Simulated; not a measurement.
Cell and atoms of amorphous Si₄₅N₆₀:

```xyz
105
Lattice="10.5794 -0.2503 0.0140 -0.2503 10.4212 0.0926 0.0140 0.0926 10.9660" Properties=species:S:1:pos:R:3 pbc="T T T"
Si     8.5832     0.2260     0.7644
Si     4.5370     9.9780     9.1585
Si     5.2661     7.9017     4.5383
Si    10.1511     7.5683     4.5348
Si     7.1600     5.0366     0.5522
Si     1.5983     9.6716     4.9056
Si     4.7122     1.8668     7.6466
Si     9.4714     1.9624     7.2234
Si    10.0046     5.2745    10.9924
Si     9.9795     6.4705     8.6011
Si     0.4692     9.5526     7.8905
Si     4.3532     6.7654     7.5789
Si     2.9465     2.9956     0.1553
Si     7.7858     7.0075     5.2265
Si     6.8443     1.7064     9.7618
Si     9.9763     9.9834     2.7561
Si     5.6097     2.6563     4.7231
Si     6.9614     0.1341     3.4668
Si     2.1353     5.4934     9.1151
Si     3.9589     9.6988     2.8726
Si     9.4085     3.7650     2.5778
Si     1.6783     1.5969     8.9735
Si     8.3068     4.0420     8.7969
Si     3.0595     8.7018     0.1495
Si     1.1389     0.1036    10.9581
Si     1.4303     6.9088     6.6092
Si     2.6200     1.5140     3.9268
Si     5.0470     0.7423     0.8548
Si     8.3380     7.6698    10.9907
Si     1.7508     1.6306     6.6328
Si     6.3536     5.2846     3.3350
Si     0.5623     7.6939     1.5930
Si     3.6565     6.6455     2.1470
Si     9.6934     4.9919     6.1621
Si     5.9905     4.5480     6.5307
Si     0.7680     3.8851     5.0846
Si     1.2646     4.8099     2.1646
Si     5.0985     4.2975     9.1208
Si     8.4958     9.6975     6.4345
Si     4.1206     3.5228     2.2849
Si     8.1573     9.0972     8.8576
Si     7.0038     6.4510     8.2294
Si     5.3949     6.7433    10.6474
Si     5.6054     9.3918     6.5655
Si     8.6252     2.0695     4.6405
N      1.0564     0.3368     3.5964
N      4.0898     7.9709     3.2514
N      8.4193     7.2818     9.1097
N      8.1646     9.3476    10.5927
N      6.9486     1.6749     4.2919
N      6.0428     9.4625     4.8545
N      1.2670    10.3122     6.5057
N      0.5465     5.8369     9.6645
N      4.5962     5.0662     7.4532
N      6.5730     6.8951     3.9736
N      3.4596    10.0354     1.2126
N      6.7859     4.6624     8.3277
N      5.6664     0.1528     2.3755
N      2.5124     3.7355     1.6954
N      7.1064     9.2246     7.4368
N      8.1543    10.1339     2.6193
N      5.7254     0.3439    10.2279
N     10.3374     0.0716     0.9993
N      5.5294     7.2046     8.9251
N      1.2420     7.9425     5.1442
N      9.3003     5.1011     7.8105
N      8.8055     8.4688     5.2895
N      3.2898     9.0259     9.4735
N      6.9097     6.8159     0.5398
N      0.8876     5.2971     6.1681
N      1.9119     1.8206    10.6414
N      6.2181     4.3088     4.7574
N      4.6541     7.8974     6.2570
N      8.4897     4.7031    10.4032
N      9.2433     6.0862     4.9131
N     10.3006     8.1945     2.9384
N      1.8272     6.4547     2.0293
N      6.9900     6.3257     6.5503
N      0.3003     7.7973     7.6428
N      5.0900     0.1492     7.4867
N      7.6241     4.6309     2.2147
N      2.6342     6.6278     7.8964
N      7.7493     1.5726     0.1915
N      4.4577     2.4228     0.9088
N      3.9831     7.2294     0.5292
N      9.5831     3.2650     5.8054
N      0.9192    10.3770     9.3305
N      0.3802     4.5092     3.5752
N      4.1231     2.5454     3.7086
N      9.7520     6.8033     0.6492
N      0.5360     2.2189     7.7465
N      3.1386    10.3541     4.3284
N      2.9830     1.8639     7.8265
N      1.3734     8.7946     0.5796
N      5.4185     2.5794     9.0894
N     10.4603     4.1383     1.2201
N      4.6999     5.2105     2.5669
N      1.8209     2.5133     5.1685
N      8.9955     0.9066     5.8985
N      5.4166     2.7641     6.4116
N      5.6134     4.9950    10.6735
N      9.2879     2.2397     3.1495
N      8.3066     2.3549     8.4566
N      9.4052     9.7502     7.9111
N      3.1504     4.3085     9.7728
```

All values below come from PBE, scalar-relativistic without spin-orbit coupling (plane waves to 420 eV, PAW).

Preparation: random packing, a CHGNet melt and quench, and a DFT relaxation. N atoms were pushed apart under 1.9 Å during the dynamics, to hinder bonds among them. The hot cell started wider than the set density and was brought back towards it in steps. It is the lowest in DFT energy of 2 quenches. It is a model cell: composition and starting density were chosen by hand, and all elements were melted together. No dispersion term was used. A short ab initio anneal came between quench and relaxation. Its density started from a set value of 2.89 and ended at 2.89 g/cm³. Cooling (nominally 300 K/ps over its main leg) ran many orders faster than in experiment, which tends to leave more defects and strain. One small periodic cell is one sample of the glass; other quenches scatter about these values. The volume was held where the preparation left it and the shape relaxed, at a PBE pressure of -1.4 GPa (tension). Stress components on the final sampling reach 1.4 GPa.

Neighbours within Si-Si 2.60 Å, Si-N 2.18 Å, N-N 1.70 Å count as bonded. Two cations that share two anions don't count as bonded, nor two that share one unless they lie closer than Si-Si 2.38 Å.

Give the coordination numbers, mean bond lengths and angles.


* **Mean coordination of Si by anions**: 4.00 (2 with 3, 41 with 4, 2 with 5)
* **Mean coordination of N**: 3.00 (3 with 2, 54 with 3, 3 with 4)
* **Mean Si-N bond**: 1.772 Å (spread 0.073 Å, 180 counted)
* **Bond angle at Si**: mean 109.3°, spread 14.6°
* **Bond angle at N**: mean 116.5°, spread 16.5°

Which atoms depart from the most common coordination of their element?

Si2 has 3 (N68 1.60 Å, N62 1.69 Å, N80 1.71 Å); Si19 has 3 (N105 1.69 Å, N53 1.72 Å, N82 1.74 Å); Si35 has 5 (N54 1.75 Å, N72 1.80 Å, N100 1.88 Å, N57 1.97 Å, N78 2.04 Å); Si38 has 5 (N95 1.75 Å, N101 1.78 Å, N57 1.90 Å, N54 1.90 Å, N105 2.05 Å); N48 has 4 (Si10 1.83 Å, Si41 1.85 Å, Si42 1.86 Å, Si29 1.92 Å); N57 has 4 (Si23 1.71 Å, Si42 1.80 Å, Si38 1.90 Å, Si35 1.97 Å); N68 has 2 (Si2 1.60 Å, Si24 1.67 Å); N83 has 2 (Si15 1.67 Å, Si1 1.68 Å); N86 has 4 (Si34 1.77 Å, Si45 1.92 Å, Si8 1.93 Å, Si36 1.94 Å); N102 has 2 (Si21 1.63 Å, Si45 1.64 Å).

List the pairs of like atoms that count as bonded by the rules above.

There are none by these rules.
